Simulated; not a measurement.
PbSe: uniaxial strain ε_zz = +2.00 %

Start from PbSe in the rock salt structure (space group Fm-3m, No. 225; a = 6.218 Å). Axes: x, y, z lie along the cube axes.

It is then changed as follows: the cell is stretched by 2.00 % along z with no lateral relaxation, atoms relaxed at fixed cell.

Level of theory: PBE (PAW, without spin-orbit coupling). Γ-centred 9×9×9 mesh, Fermi–Dirac width 0.05 eV.

The volume per atom increases by 0.60 Å³ (30.05 Å³ → 30.65 Å³) and the shortest interatomic distance is still 310.9 pm. The energy goes up by 4.0 meV/atom and the pressure (mean of the normal stresses, compression positive) decreases by 0.83 GPa, from -0.01 GPa to -0.84 GPa. The band gap goes up by 0.05 eV to 0.48 eV and the gap character amounts to direct at N. The valley order (the lowest conduction-band minima on the path, energy above the VBM, named in the base's zone) changes from L along ⟨111⟩ 0.43 eV; a point along ⟨110⟩, about 0.6 Å⁻¹ from Γ 1.22 eV to L along [1-11] 0.48 eV; a point along [1-10], about 0.6 Å⁻¹ from Γ 1.26 eV; a point along [001], about 0.4 Å⁻¹ from Γ 1.94 eV and the stress (xx, yy, zz, yz, xz, xy; compression positive) is (-0.25, -0.25, -2.03, 0.00, 0.00, 0.00) GPa.

Final structure:

```
PbSe
1.0
    0.00000     3.10889     3.17107
    3.10889     0.00000     3.17107
    3.10889     3.10889     0.00000
Pb Se
1 1
Cartesian
  0.00000   0.00000   0.00000
  3.10889   3.10889   3.17107
```

With Pb present, leaving out spin-orbit coupling can change the band edges. No phonon test of stability was made. Labels are those of the standard path for the cell's own space group.
